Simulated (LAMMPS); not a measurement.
Simulation of a wire of Ge (diamond structure), 30 Å across along [110] of the conventional cell, 2976 atoms, pulled at 1e+09 /s and 300 K to an engineering strain of 0.35.

Method: classical MD, pair style tersoff, file SiCGe.tersoff (SiCGe.tersoff-Si(D)-Ge) (LAMMPS).

| engineering strain | engineering stress (GPa) |
|---|---|
| 0.002200 | 0.227 |
| 0.005700 | 0.679 |
| 0.009200 | 1.13 |
| 0.01270 | 1.68 |
| 0.01620 | 2.15 |
| 0.01970 | 2.61 |
| 0.02320 | 2.95 |
| 0.02670 | 3.35 |
| 0.03020 | 3.78 |
| 0.03370 | 4.25 |
| 0.03720 | 4.69 |
| 0.04070 | 5.03 |
| 0.04420 | 5.39 |
| 0.04770 | 5.77 |
| 0.05120 | 6.17 |
| 0.05480 | 6.52 |
| 0.05830 | 6.83 |
| 0.06180 | 7.17 |
| 0.06530 | 7.62 |
| 0.06880 | 7.89 |
| 0.07230 | 8.14 |
| 0.07580 | 8.54 |
| 0.07930 | 8.80 |
| 0.08280 | 9.05 |
| 0.08630 | 9.40 |
| 0.08980 | 9.68 |
| 0.09330 | 9.85 |
| 0.09680 | 10.2 |
| 0.1003 | 10.4 |
| 0.1038 | 10.7 |
| 0.1073 | 10.9 |
| 0.1108 | 11.1 |
| 0.1143 | 11.3 |
| 0.1178 | 11.5 |
| 0.1213 | 11.8 |
| 0.1248 | 11.9 |
| 0.1283 | 12.1 |
| 0.1318 | 12.3 |
| 0.1353 | 12.5 |
| 0.1388 | 12.7 |
| 0.1424 | 12.9 |
| 0.1459 | 13.0 |
| 0.1494 | 13.2 |
| 0.1529 | 13.3 |
| 0.1564 | 13.5 |
| 0.1599 | 13.7 |
| 0.1634 | 13.8 |
| 0.1669 | 14.0 |
| 0.1704 | 14.2 |
| 0.1739 | 14.3 |
| 0.1774 | 14.5 |
| 0.1809 | 14.6 |
| 0.1844 | 14.7 |
| 0.1879 | 14.9 |
| 0.1914 | 15.0 |
| 0.1949 | 15.1 |
| 0.1984 | 15.3 |
| 0.2019 | 15.4 |
| 0.2054 | 15.6 |
| 0.2089 | 15.6 |
| 0.2124 | 15.9 |
| 0.2159 | 15.9 |
| 0.2194 | 16.2 |
| 0.2229 | 16.2 |
| 0.2264 | 16.4 |
| 0.2300 | 16.5 |
| 0.2335 | 16.7 |
| 0.2370 | 16.7 |
| 0.2405 | 17.0 |
| 0.2440 | 17.1 |
| 0.2475 | 17.2 |
| 0.2510 | 17.3 |
| 0.2545 | 17.5 |
| 0.2580 | 17.8 |
| 0.2615 | 17.8 |
| 0.2650 | 18.1 |
| 0.2685 | 18.2 |
| 0.2720 | 18.4 |
| 0.2755 | 18.6 |
| 0.2790 | 18.7 |
| 0.2825 | 18.9 |
| 0.2860 | 19.1 |
| 0.2895 | 19.2 |
| 0.2930 | 19.5 |
| 0.2965 | 19.9 |
| 0.3000 | 19.8 |
| 0.3035 | 20.1 |
| 0.3070 | 20.6 |
| 0.3105 | 20.7 |
| 0.3140 | 20.9 |
| 0.3176 | 21.1 |
| 0.3211 | 21.0 |
| 0.3246 | 20.7 |
| 0.3281 | 17.7 |
| 0.3316 | 4.42 |
| 0.3351 | 0.317 |
| 0.3386 | 0.231 |
| 0.3421 | 0.345 |
| 0.3456 | 0.332 |
| 0.3491 | 0.397 |

Question: What do the data give for the Young's modulus (slope to 2 % strain), the mean stress over the last third?

Answer: Young's modulus (slope to 2 % strain): 140 GPa; mean stress over the last third: 16 GPa.

Caution: the potential's cutoff function between first and second neighbours stiffens stretched bonds, which raises strength and failure strain.
